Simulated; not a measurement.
**ZnF2: stress against strain**

ZnF2 (rutile, P4_2/mnm, 12.197 Å³/atom at rest, c along z) under a strain ε along c (axis z), the other axes held. PBE in a plane-wave DFT program (PAW, default set), 420 eV, 7×7×10 Γ-centred mesh, Fermi-Dirac smearing 0.05 eV; ions are relaxed within the symmetry of each cell. Stress is positive for a compressed cell.

Here s stands for strain and y for stress zz.

```csv
strain (%),stress zz (GPa)
-1.20,2.22
-0.60,1.10
0.00,0.00
0.60,-1.06
1.20,-2.09
3.00,?
```

The 5 complete rows are fitted with a straight line, y against s. Means: s 0, y 0.034. About the means, the sum of products is -6.4680 and the sum of squares of s is 3.6000; the slope is their ratio. Least squares gives y = 0.034 - 1.7967·s. Residuals (row less fit): 0.030, -0.012, -0.034, -0.016, 0.032; standard error 0.034 (degrees of freedom: 3). The slope gives the elastic constant C33 = 180 ± 1.8 GPa.

What does the fit predict for y at s = 3.00, and how far is the calculated value from it?

y = 0.034 - 1.7967 × 3.0 = -5.356 GPa. The calculation gives -4.94 GPa, 0.416 GPa above the prediction (5.8 % of the range of y with this row included). The row lies outside the fitted rows, so this is an extrapolation. From the scatter of the fitted rows alone, a prediction at this place has a standard error of 0.066 GPa, so the miss is 6.3 times that.

One order more, fitted to all 11 runs of the series, follows each within 0.01, so the miss is the next term of a smooth law. Rows are the converged runs of the series near zero and its far end; series whose fitted rows scatter by over a few per cent of the range, as at a crossing or softening among them, aren't shown in this form. Most that stay on the fit to the last digits aren't either.
